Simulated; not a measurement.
The parent structure is RbCl in the rock salt structure (space group Fm-3m, No. 225; a = 6.614 Å). Axes: x, y, z lie along the cube axes.

Level of theory: r2SCAN, no SOC.

Strains are applied to the cell and any free atomic positions relax; under biaxial strain the out-of-plane vector relaxes too.

One change was made to it. Results:

The energy increases by 12 meV/atom; the volume per atom drops by 1.96 Å³ (36.16 Å³ → 34.20 Å³); the valley order (the lowest conduction-band minima on the path, energy above the VBM, named in the base's zone) changes from Γ 5.55 eV; X along ⟨100⟩ 6.67 eV to Γ 5.70 eV; X along [100] 6.58 eV; X along [001] 6.64 eV.

### Question
What was done to the base?
(A) uniaxial strain ε_zz = +0.51 %
(B) biaxial strain −2.12 %, plane normal [111], relaxed out of plane
(C) biaxial strain −3.15 %, plane normal [001], relaxed out of plane

### Answer
C, biaxial strain −3.15 %, plane normal [001], relaxed out of plane. For comparison, the valley order in the other runs: uniaxial strain ε_zz = +0.51 % gives Γ 5.53 eV; X along [100] 6.67 eV; X along [001] 6.68 eV; biaxial strain −2.12 %, plane normal [111], relaxed out of plane gives Γ 5.58 eV; X along [010] 6.63 eV.

The levels and masses belong to the bands next to the band gap. Whether these cells are dynamically stable was not tested.
